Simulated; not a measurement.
```
Zr
1.0
    3.24877     0.00000     0.00000
   -1.62438     2.81352     0.00000
    0.00000     0.00000     5.03054
Zr
2
Cartesian
  0.00000   1.87568   1.25763
  1.62438   0.93784   3.77290
```

Computed with PBEsol, DFPT electron-phonon coupling, linearised Boltzmann equation (plane waves, PAW, scalar-relativistic). Condition of this run: biaxial stress xx = yy = -3 GPa (compression positive) (the target of the relaxation). Cell: relaxed with this functional, without spin-orbit coupling, then loaded as said.

Question: Predict λ, the logarithmic mean phonon energy and the superconducting Tc for μ* = 0.10 referred to 13.3 meV.

Answer: λ = 0.70, ħω_log = 10.6 meV, Tc 4.2 K from the anisotropic Eliashberg equations. μ* is a chosen number, and Tc is 5.0 K at 0.08 and 2.3 K at 0.16.

A metal at this level (no band gap). The phonons are harmonic. Spin-orbit coupling is left out. For metals of groups 4 to 10, Tc at these values of μ* can lie well above the measured one. The self-energy correction of the phonons between q points moved λ by about 3 %. Halving the electron mesh (28x28x16) moves λ by about 1 %, Tc by about 3 %. Smearing 0.20 eV; phonons on a 5x5x3 q mesh, which this run doesn't test.
